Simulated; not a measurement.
A periodic model of molten W20Si10N20: The frame is taken from the liquid, at a set temperature of 3300 K (mean kinetic temperature of the stretch 3020 K), run with the CHGNet potential and a short-range wall. N atoms were pushed apart under 1.9 Å during the dynamics, to hinder bonds among them. The volume is set by the preparation, not predicted. It is a model cell: composition and starting density were chosen by hand, and all elements were melted together. Formal charges leave 100 electrons over. Levels lie close to the Fermi energy in this frame, and no moments were tried. The stretch lasted under a few ps.

```yaml
crystal:
  lattice:
    - [8.54470, 0.00000, 0.00000]
    - [0.00000, 8.54470, 0.00000]
    - [0.00000, 0.00000, 8.54470]
  atoms:
    - { symbol: W, position: [0.62716, 0.79006, 0.72399] }
    - { symbol: W, position: [0.62601, 0.34280, 0.44045] }
    - { symbol: W, position: [0.83223, 0.97337, 0.98713] }
    - { symbol: W, position: [0.43274, 0.34309, 0.00445] }
    - { symbol: W, position: [0.83884, 0.11190, 0.42846] }
    - { symbol: W, position: [0.74680, 0.59985, 0.17471] }
    - { symbol: W, position: [0.95472, 0.69197, 0.80806] }
    - { symbol: W, position: [0.85741, 0.63605, 0.49510] }
    - { symbol: W, position: [0.20159, 0.52032, 0.82265] }
    - { symbol: W, position: [0.19277, 0.77055, 0.47588] }
    - { symbol: W, position: [0.54494, 0.48837, 0.74600] }
    - { symbol: W, position: [0.01583, 0.79761, 0.18310] }
    - { symbol: W, position: [0.37141, 0.18848, 0.70553] }
    - { symbol: W, position: [0.16371, 0.08772, 0.54134] }
    - { symbol: W, position: [0.22552, 0.87297, 0.82326] }
    - { symbol: W, position: [0.53420, 0.74324, 0.00718] }
    - { symbol: W, position: [0.48739, 0.00995, 0.48276] }
    - { symbol: W, position: [0.94932, 0.29798, 0.79753] }
    - { symbol: W, position: [0.39862, 0.04948, 0.16210] }
    - { symbol: W, position: [0.77002, 0.27720, 0.12001] }
    - { symbol: Si, position: [0.19147, 0.18256, 0.95285] }
    - { symbol: Si, position: [0.87681, 0.97074, 0.69869] }
    - { symbol: Si, position: [0.51428, 0.02198, 0.91255] }
    - { symbol: Si, position: [0.98377, 0.43433, 0.30862] }
    - { symbol: Si, position: [0.02539, 0.07738, 0.21456] }
    - { symbol: Si, position: [0.39010, 0.50816, 0.38798] }
    - { symbol: Si, position: [0.66882, 0.80139, 0.34866] }
    - { symbol: Si, position: [0.30382, 0.71304, 0.18181] }
    - { symbol: Si, position: [0.69982, 0.24529, 0.85723] }
    - { symbol: Si, position: [0.96459, 0.51312, 0.05205] }
    - { symbol: N, position: [0.36365, 0.67496, 0.85144] }
    - { symbol: N, position: [0.18127, 0.53016, 0.35734] }
    - { symbol: N, position: [0.76898, 0.26911, 0.60886] }
    - { symbol: N, position: [0.66038, 0.41928, 0.95743] }
    - { symbol: N, position: [0.43450, 0.35787, 0.55628] }
    - { symbol: N, position: [0.98536, 0.17697, 0.03263] }
    - { symbol: N, position: [0.05590, 0.81710, 0.97446] }
    - { symbol: N, position: [0.99396, 0.27889, 0.45129] }
    - { symbol: N, position: [0.73463, 0.65657, 0.88283] }
    - { symbol: N, position: [0.01152, 0.51685, 0.68488] }
    - { symbol: N, position: [0.99088, 0.91676, 0.52383] }
    - { symbol: N, position: [0.14905, 0.24215, 0.72792] }
    - { symbol: N, position: [0.52086, 0.48544, 0.18836] }
    - { symbol: N, position: [0.42205, 0.86842, 0.28642] }
    - { symbol: N, position: [0.64572, 0.01620, 0.66037] }
    - { symbol: N, position: [0.65983, 0.56411, 0.59271] }
    - { symbol: N, position: [0.73517, 0.82609, 0.14741] }
    - { symbol: N, position: [0.34063, 0.86502, 0.59798] }
    - { symbol: N, position: [0.62479, 0.14127, 0.29189] }
    - { symbol: N, position: [0.25912, 0.14316, 0.34691] }
```

The numbers are results of PBE, scalar-relativistic without spin-orbit coupling (plane waves to 420 eV, PAW), not measurements. Sampling: one k-point at (1/4, 1/4, 1/4); Fermi-Dirac width 0.1 eV; no spin polarisation. One k-point is coarse where levels lie close to the Fermi energy, as here: forces can move by some tenths of an eV/Å on a denser mesh.

What static pressure (without the ions' kinetic part) does the frame have on this sampling and cutoff?

8.31 GPa

Which atoms bear the largest forces, and how large is the r.m.s. force component?

Si29 (6.67 eV/Å along [-0.75, -0.54, -0.39]), W11 (5.77 eV/Å along [-0.73, -0.33, 0.60]), N46 (5.56 eV/Å along [0.63, 0.42, -0.65]), Si30 (5.28 eV/Å along [0.79, -0.36, -0.49]), W13 (4.94 eV/Å along [0.54, 0.36, 0.76]), W6 (4.66 eV/Å along [-0.59, -0.72, 0.36]), W10 (4.38 eV/Å along [-0.54, -0.77, -0.34]), W14 (4.36 eV/Å along [-0.59, 0.10, -0.80]). The r.m.s. component is 1.68 eV/Å.
